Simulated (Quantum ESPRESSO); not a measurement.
Density of states of PdF3 (R-3c, 8 atoms in the cell).

```
PdF3
1.0
    2.50435     1.44589     4.70591
   -2.50435     1.44589     4.70591
    0.00000    -2.89177     4.70591
F Pd
6 2
Cartesian
  0.83645  -1.44589   5.88239
  0.83395   1.44733   5.88239
 -1.67040  -0.00145   5.88239
 -0.83645   1.44589   8.23534
 -0.83395  -1.44733   8.23534
  1.67040   0.00145   8.23534
  0.00000   0.00000   7.05887
  0.00000   0.00000   0.00000
```

Level of theory: PBEsol, GBRV 1.5 ultrasoft (PBESOL) pseudopotentials (plane waves; Quantum ESPRESSO).

SCF settings: ecutwfc = 40 Ry; ecutrho = 320 Ry; occupations = smearing; smearing = methfessel-paxton; degauss = 0.019992 Ry; potentials = {F: f_pbesol_v1.4.uspp.F.UPF, Pd: pd_pbesol_v1.4.uspp.F.UPF}; K_POINTS = automatic 7 7 7 0 0 0; conv_thr = 1e-09 Ry. Keys of the DOS step: nscf.calculation = nscf; nscf.occupations = tetrahedra; nscf.nbnd = 47; nscf.startingwfc = random; nscf.diago_thr_init = 1e-06; nscf.diagonalization = cg; nscf.K_POINTS = automatic 14 14 14 0 0 0; dos.x.fildos = dos.dat; dos.x.Emin = -15 eV; dos.x.Emax = 30 eV; dos.x.DeltaE = 0.1 eV.

The starting cell comes from a database of published, mostly measured structures (it also holds non-ambient and calculated ones), without a prior relaxation at this level. Spin polarisation is off and both Pd sites are equivalent by symmetry, whereas real PdF3 is Pd(II)Pd(IV)F6 with unpaired electrons on Pd(II). The metallic curve below is thus that of a non-magnetic model state, and doesn't show that the real compound is a metal.

Total DOS (both spins), as means of the tabulated values in each energy bin; the zero is the program's Fermi level or highest filled level, and the curve is cut to this window:

| E (eV) | states/eV/cell |
|---|---|
| -7.75 | 0.00 |
| -7.25 | 5.27 |
| -6.75 | 6.22 |
| -6.25 | 4.50 |
| -5.75 | 9.52 |
| -5.25 | 9.75 |
| -4.75 | 7.05 |
| -4.25 | 6.09 |
| -3.75 | 7.64 |
| -3.25 | 17.6 |
| -2.75 | 0.64 |
| -2.25 | 2.82 |
| -1.75 | 10.8 |
| -1.25 | 10.6 |
| -0.75 | 0.00 |
| -0.25 | 3.32 |
| 0.25 | 5.18 |
| 0.75 | 3.73 |
| 1.25 | 3.38 |
| 1.75 | 1.26 |
| 2.25 | 0.00 |
| 2.75 | 0.00 |

Around zero the curve holds about 7.7 states/eV/cell.
